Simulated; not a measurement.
## Response to strain in CdSe

The parent structure is CdSe in the zinc blende structure (space group F-43m, No. 216; a = 6.133 Å). Axes: x, y, z lie along the cube axes.

Strains are applied to the cell and any free atomic positions relax.

Method: r2SCAN (PAW; 500 eV plane waves; no SOC).

Notes on the quantities. energy relative to the base: free energy F; pressure: mean of the normal stresses, compression positive.

```tsv
case	electron mass	energy relative to the base	pressure	shortest interatomic distance
base	0.093 mₑ (at Γ)	0 meV/atom	0.01 GPa	2.656 Å
uniaxial strain ε_zz = −3.00 %	0.096 mₑ (at Γ)	+5.2 meV/atom	1.67 GPa	2.629 Å
uniaxial strain ε_zz = −2.50 %	0.096 mₑ (at Γ)	+3.6 meV/atom	1.38 GPa	(withheld)
uniaxial strain ε_zz = −2.00 %	0.095 mₑ (at Γ)	+2.3 meV/atom	1.09 GPa	(withheld)
uniaxial strain ε_zz = −1.50 %	0.095 mₑ (at Γ)	+1.3 meV/atom	0.81 GPa	2.643 Å
uniaxial strain ε_zz = −1.00 %	0.094 mₑ (at Γ)	+0.6 meV/atom	0.54 GPa	(withheld)
uniaxial strain ε_zz = −0.50 %	0.094 mₑ (at Γ)	+0.2 meV/atom	0.27 GPa	(withheld)
```

Q: Fill in the withheld entries from the trend.

A: 
- uniaxial strain ε_zz = −2.50 %, shortest interatomic distance: 2.634 Å
- uniaxial strain ε_zz = −2.00 %, shortest interatomic distance: 2.638 Å
- uniaxial strain ε_zz = −1.00 %, shortest interatomic distance: 2.647 Å
- uniaxial strain ε_zz = −0.50 %, shortest interatomic distance: 2.651 Å

The levels and masses belong to the bands next to the band gap. Effective masses come from finite differences of ±0.01 Å⁻¹. No phonon test of stability was made.
